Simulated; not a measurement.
NiBr₂ (R-3m, No. 166)

Computed with PBE-D4 (PAW).

Run with plane-wave cutoff 500 eV, spin-polarised start, scalar-relativistic PAW data made under PBE.

Cell (relaxed at this level):

```
CELL_PARAMETERS angstrom
      1.81913     1.05028     6.06290
     -1.81913     1.05028     6.06290
      0.00000    -2.10055     6.06290
ATOMIC_POSITIONS crystal
  Ni 0.00000 0.00000 0.00000
  Br 0.25598 0.25598 0.25598
  Br 0.74402 0.74402 0.74402
```

```
Property                    Result
-------------------  -------------
volume per atom      23.17 Å³/atom
lattice constant a         3.638 Å
lattice parameter c       18.189 Å
```

Note: the magnetic order was assumed, not searched for or taken from measurement; a distance lies near a switch of the dispersion term, which can move the cell.

The computed numbers hold no vibrational or temperature effects.

It cost roughly 2.3 core-minutes of CPU time.
